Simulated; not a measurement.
Starting structure for Ag on the 1x1 (100) surface of monoclinic HfO2 (cut with top plane 2 O), one in a 1x1 cell, started at the site 'top O'.

Host crystal: monoclinic HfO2, with a band gap (PBE, scalar-relativistic without spin-orbit coupling).

```
CELL_PARAMETERS angstrom
      5.21201     0.00000     0.00000
      0.00000     5.35246     0.00000
      0.00000     0.00000    28.50000
ATOMIC_POSITIONS crystal
  O  0.18629 0.86339 0.33630
  O  0.31371 0.36339 0.33630
  Hf 0.07292 0.16028 0.37287
  Hf 0.42708 0.66028 0.37287
  O  0.73895 0.90072 0.39944
  O  0.76105 0.40072 0.39944
  O  0.24321 0.43921 0.42373
  O  0.25679 0.93921 0.42373
  Hf 0.55357 0.17504 0.45058
  Hf 0.94643 0.67504 0.45058
  O  0.66702 0.50181 0.48738
  O  0.83298 0.00181 0.48738
  O  0.16702 0.67450 0.51262
  O  0.33298 0.17450 0.51262
  Hf 0.05357 0.00128 0.54942
  Hf 0.44643 0.50128 0.54942
  O  0.74321 0.73711 0.57627
  O  0.75679 0.23711 0.57627
  O  0.23895 0.27559 0.60056
  O  0.26105 0.77559 0.60056
  Hf 0.57292 0.01603 0.62713
  Hf 0.92708 0.51603 0.62713
  O  0.68629 0.31293 0.66370
  O  0.81371 0.81293 0.66370
  Ag 0.68629 0.31293 0.73949
```

Level of theory: PBE (plane waves to 420 eV, PAW).

Slab: 25 atoms, 9.3 Å thick at the start under the adsorbate (thin: gaps and levels are the slab's own); k 4x4x1, smearing 0.01 eV, dipole-corrected; 12 atoms held, the rest relaxed; no symmetry held; spin-polarised, no spin-orbit, no U, no dispersion correction. Held atoms (counted from 1): 1, 2, 3, 4, 5, 6, 7, 8, 9, 10, 11, 12.

Problem. Which atoms move most when this structure relaxes, how far, and what energy is gained?

Solution. the energy falls by 0.70 eV. The run ends with a moment of 1.0 μB a cell, a value that depends on the mesh. At the end it is bonded to 4 Hf + O. In PBE it is, or lies within 0.03 eV of, the lowest of the starts that converged. Moves over a fifth of the largest (Å, atoms counted from 1):

| atom | Δx | Δy | Δz |
|---|---|---|---|
| Ag25 | -1.66 | 1.19 | -1.11 |

Path of the relaxation:

| step | E − E_final (eV) | largest force component (eV/Å) |
|---|---|---|
| 1 | 0.700 | 0.894 |
| 4 | 0.577 | 0.120 |
| 7 | 0.500 | 0.178 |
| 10 | 0.372 | 0.238 |
| 12 | 0.249 | 0.268 |
| 15 | 0.086 | 0.230 |
| 18 | 0.011 | 0.127 |
| 21 | 0.000 | 0.022 |
